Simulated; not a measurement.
System: antifluorite K2O. Method: PBE (plane waves, PAW).

Input:

Input:
```yaml
crystal:
  lattice:
    - [0.0, 3.3025651077, 3.3025651077]
    - [3.3025651077, 0.0, 3.3025651077]
    - [3.3025651077, 3.3025651077, 0.0]
  atoms:
    - { symbol: K, position: [0.25, 0.25, 0.25] }
    - { symbol: K, position: [0.75, 0.75, 0.75] }
    - { symbol: O, position: [0.0, 0.0, 0.0] }
basis:
  ecutwfc: 520
  ecutrho_ratio: 4
  xc_grid: 2
kpoints:
  mp_grid: { grid: [10, 10, 10] }
hamiltonian:
  xc: pbe
  dispersion: none
  pseudopotentials: { kind: paw }
scf:
  occupations: { method: fermi_dirac, width: 0.01 }
  convergence: { dr2_threshold: 0.0000000003 }
output:
  forces: true
  stress: true
  eigenvalues: true
```

Problem. How many irreducible k-points, plane waves at Γ does the program set up, and what pressure does the run end with?

Solution. 47 irreducible k-points, 1917 plane waves at Γ; P = -1.38 GPa, so the cell is stretched and would shrink at this level.

Output (set-up and result lines):

```
Crystal: 3 atoms, lattice volume = 72.042 Å³
Basis set: ecut = 520 eV, 1917 PW (Γ), exchange–correlation on 72×72×72 points (8 copies of the dense FFT grid, shifted against one another)
Bands: 16, of which v1, the nominal top of the filled ones, is band 12 counted from 1 (11 counted from 0)
Symmetry: 48 space group operations
Space group: Fm-3m (ITA 225), of the structure as read, at distance tolerance 4.2e-5 Å
k-points: 47 of 1000
Functional: x = pbe(κ = 0.804, μ = 0.2195149727645171), c = pbe(β = 0.06672455060314922)
SCF iter   1: F=—  HF=-3643.559368 eV  |F-HF|=—  |Δ(HF+E_count)|=         —  Δρ=2.21e-3  dr2=3.78e-3
SCF iter   2: F=—  HF=-3643.560325 eV  |F-HF|=—  |Δ(HF+E_count)|=   9.58e-4  Δρ=3.54e-3  dr2=9.68e-3
  ...
SCF iter   7: F=—  HF=-3643.559100 eV  |F-HF|=—  |Δ(HF+E_count)|=   9.77e-7  Δρ=4.37e-6  dr2=1.61e-8
SCF iter   8: F=-3643.559100 eV  HF=-3643.559100 eV  |F-HF|=3.64e-11  |Δ(HF+E_count)|=  1.10e-10  Δρ=2.78e-7  dr2=7.34e-11
SCF 1 converged in 8 iterations: F = -3643.559100 eV  dr2 = 7.34e-11
SCF converged after 8 iterations
Free energy (F): -3643.559100 eV
Internal energy: -3643.559100 eV  (E = F + TS)
E sigma→0 (E₀):  -3643.559100 eV
Fermi energy:    5.115610 eV
--- Forces (eV/Å), atoms counted from 1 ---
  atom   1  K     -0.00000000     0.00000000    -0.00000000
  atom   2  K     -0.00000000    -0.00000000     0.00000000
  atom   3  O     -0.00000000     0.00000000     0.00000000
--- Stress (GPa, compression-positive) ---
       -1.381643       0.000000      -0.000000
       -0.000000      -1.381643      -0.000000
       -0.000000      -0.000000      -1.381643
  P = ⅓ Tr σ = -1.3816 GPa (-13.816 kbar)
```

The cell is one volume of an energy–volume scan, off the minimum.
